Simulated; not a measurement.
# Response to strain in LaFeAsO

The parent structure is LaFeAsO (space group P4/nmm, No. 129; a = 3.9664 Å, c = 8.4764 Å; non-magnetic). Axes: x, y, z lie along a, b, c of the conventional cell.

Strains are applied to the cell and any free atomic positions relax.

Computed with PBEsol, spin-orbit coupling left out.

Notes on the quantities. energy relative to the base: free energy F; pressure: mean of the normal stresses, compression positive.

| variant | energy relative to the base | pressure | shortest interatomic distance |
|---|---|---|---|
| base | 0 meV/atom | 0.0 GPa | 2.307 Å |
| isotropic strain −2.64 % | +38 meV/atom | 10.2 GPa | 2.275 Å |
| uniaxial strain ε_xx = +0.61 % | +0.4 meV/atom | -0.7 GPa | 2.307 Å |
| tensor shear ε_xy = −3.38 % | +18 meV/atom | 0.3 GPa | 2.309 Å |

Without a gap, meshes like the base's 10×10×5 leave anisotropic stresses uncertain by several tenths of a GPa, and small strain energies with them. Whether these cells are dynamically stable was not tested. Seeded moments were not kept for the base. No Hubbard U is applied and the magnetic state is the run's own (LaFeAsO not spin-polarised; LaFeAsO non-magnetic); small cells can't hold the antiferromagnetic order that many such compounds have, so gaps and moments can be off. The base started in P2_1/c and relaxed to P4/nmm at this level. The final runs are not spin-polarised.
